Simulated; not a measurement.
Functionals compared on a constructed model of the (111)B surface of zinc-blende InP, P-terminated, P trimer, 2x2 (bottom of the slab: 3 H on 4 bottom sites), in the program (plane waves, PAW). The structure was relaxed with PBE; the other rows are single points on it. Cutoff 420 eV (500 eV for r2SCAN).

Set-up: 38 atoms, 15.0 Å thick at the start with caps and adatoms; mesh 3x3x1; 0.025 eV smearing; dipole correction on; 8 atoms held, the rest relaxed; symmetry of the start imposed; no spin, no spin-orbit, no U. It is one candidate, not shown to be the stable structure of the face. These notes are the PBE run's.

```csv
functional,gap of the slab on its k-mesh (eV),highest filled level below the top vacuum level (eV),rough cost of the single point
PBE,0.89,5.68,–
r2SCAN,1.24,5.93,very roughly 6 core-minutes
```

The program is a quantum-chemistry and plane-wave code.
